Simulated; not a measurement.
**Si on the 1x1 (111) surface of fcc Cu, one in a 2x2 cell, started at the site 'hollow Cu-Cu-Cu over Cu at depth 4.1 Å'**

Level of theory: PBE (plane waves to 420 eV, PAW).

Slab: 17 atoms, 6.2 Å thick at the start under the adsorbate (thin: gaps and levels are the slab's own); k 6x6x1, smearing 0.1 eV, dipole-corrected; 8 atoms held, the rest relaxed; held to the start's symmetry, so lower structures may exist; spin-polarised, no spin-orbit, no U, no dispersion correction. The starting moment vanished. At the end it is bonded to 3 Cu. In PBE it is, or lies within 0.03 eV of, the lowest of the starts that converged.

```json
{
  "adsorption_energy_against_an_atom_in_bulk_silicon": "0.70 eV",
  "work_function_of_the_top_face": "4.85 eV",
  "change_of_the_work_function": "0.076 eV",
  "change_of_the_step_from_the_bottom_to_the_top_vacuum_level_against_the_clean_slab": "0.029 eV",
  "energy_released_by_relaxation": "0.28 eV",
  "height of the binding atom over the mean of the host atoms within 0.3 Å of the top one": "3.168 bohr",
  "magnetic_moment_of_the_cell": "0.00 μB",
  "nearest_host_atoms_of_the_binding_atom": "Cu at 2.30 Å, Cu at 2.30 Å, Cu at 2.30 Å",
  "largest_move_of_a_host_atom": "0.18 Å",
  "cost": "around 11 core-minutes (rough)"
}
```

A negative adsorption energy means that the adsorbate is more stable on the surface than in its reference.
